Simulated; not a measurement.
**Response to strain in InP**

The reference is InP in the zinc blende structure (space group F-43m, No. 216; a = 5.907 Å). Axes: x, y, z lie along the cube axes.

Strains are applied to the cell and any free atomic positions relax; under biaxial strain the out-of-plane vector relaxes too.

All numbers come from r2SCAN, spin-orbit coupling left out.

Candidates:
(a) strain tensor (xx, yy, zz, yz, xz, xy) = (+1.98, −1.28, −1.30, +1.12, +0.64, +0.31) %
(b) biaxial strain −2.22 %, plane normal [001]
(c) uniaxial strain ε_yy = +4.13 %
(d) tensor shear ε_xy = −1.59 %
(e) biaxial strain −1.70 %, plane normal [111]

Notes on the quantities. energy relative to the base: free energy F.

**Question.** Order them by energy relative to the base, highest first.

**Answer.** (c) uniaxial strain ε_yy = +4.13 % (+13 meV/atom), (b) biaxial strain −2.22 %, plane normal [001] (+7.7 meV/atom), (e) biaxial strain −1.70 %, plane normal [111] (+6.9 meV/atom), (a) strain tensor (xx, yy, zz, yz, xz, xy) = (+1.98, −1.28, −1.30, +1.12, +0.64, +0.31) % (+5.5 meV/atom), (d) tensor shear ε_xy = −1.59 % (+3.7 meV/atom)

Stability against distortions to lower symmetry was not tested. Competing phases were not computed.
